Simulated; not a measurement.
O vacancy + O vacancy (V_O+V_O) in alpha quartz (start: the O site; O 2.65 Å away; 243-site cell, Γ-point sampling). Calculation: PBE, PAW (plane waves to 420 eV). Total energies of the localised charge states, counted from that of charge +2, and their image corrections (point charge with alignment); the host's valence-band maximum lies at 1.990 eV on the cells' energy zero and its gap is 5.68 eV.

```tsv
charge	moment (μB)	E − E(first) (eV)	correction (eV)
+2	not spin-polarised	0.000	0.944
+1	1.0	4.852	0.231
0	not spin-polarised	7.966	0.000
```

**Question.** Derive the transition levels above the valence-band maximum and say which of them are thermodynamic.

**Answer.** A level is the Fermi energy at which two charges have equal formation energy: ε(q/q′) = [E(q′) + corr(q′) − E(q) − corr(q)] / (q − q′) − E_VBM.
ε(+2/+1) = [(4.852 + 0.231) − (0.000 + 0.944)] / 1 − 1.990 = 2.15 eV
ε(+1/0) = [(7.966 + 0.000) − (4.852 + 0.231)] / 1 − 1.990 = 0.89 eV
Charge +1 lies above the lower envelope where its neighbours cross, so the level that counts is ε(+2/0) = [(7.966 + 0.000) − (0.000 + 0.944)] / 2 − 1.990 = 1.52 eV.
Thermodynamic levels at least 0.1 eV inside the gap: (+2/0) at 1.52 eV. They hold to tenths of an eV in this cell. Charges with a result: +2, +1, 0. Others weren't obtained, and one of them could lie lower, also by skipping a charge. The geometries come from one start. Flagged in the runs: a host whose relaxation on this sampling wasn't shown to rest, a strain field that reaches the edge of the cell, zone-centre sampling.
